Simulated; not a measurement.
P: response to strain

Consider P (space group Cmce, No. 64; layered, stacked along the Cartesian y axis; relaxed with 0.1 eV smearing).

```
P
1.0
    1.66147    -5.09300     0.00000
    1.66147     5.09300     0.00000
    0.00000     0.00000     4.15785
P
4
Direct
  0.89346   0.10654   0.07150
  0.10654   0.89346   0.92850
  0.39346   0.60654   0.42850
  0.60654   0.39346   0.57150
```

Cartesian axes are those of the cell as printed.

Strains are applied to the cell and any free atomic positions relax; under biaxial strain the out-of-plane vector relaxes too.

Level of theory: PBE-D3(BJ)/PAW, without spin-orbit coupling, earlier PAW set.

Notes on the quantities. energy relative to the base: free energy F; pressure: mean of the normal stresses, compression positive.

```tsv
case	energy relative to the base	shortest interatomic distance	pressure
base	0 meV/atom	2.228 Å	0.0 GPa
biaxial strain −0.64 %, plane normal [001], relaxed out of plane	–	2.223 Å	…
biaxial strain +0.54 %, plane normal [001], relaxed out of plane	–	2.232 Å	…
isotropic strain −1.34 %	+4.1 meV/atom	2.216 Å	…
isotropic strain +0.65 %	…	2.234 Å	-0.9 GPa
isotropic strain +0.89 %	+1.7 meV/atom	2.237 Å	-1.1 GPa
isotropic strain +1.99 %	+8.4 meV/atom	2.248 Å	-2.4 GPa
uniaxial strain ε_zz = −5.47 %	+6.6 meV/atom	2.225 Å	1.6 GPa
uniaxial strain ε_zz = +0.92 %	+0.2 meV/atom	2.229 Å	-0.3 GPa
uniaxial strain ε_zz = +2.23 %	+1.1 meV/atom	2.230 Å	-0.6 GPa
```

Fill in the withheld entries from the trend.


- biaxial strain −0.64 %, plane normal [001], relaxed out of plane, pressure: 0.5 GPa
- biaxial strain +0.54 %, plane normal [001], relaxed out of plane, pressure: -0.4 GPa
- isotropic strain −1.34 %, pressure: 2.0 GPa
- isotropic strain +0.65 %, energy relative to the base: +0.9 meV/atom

Whether these cells are dynamically stable was not tested.
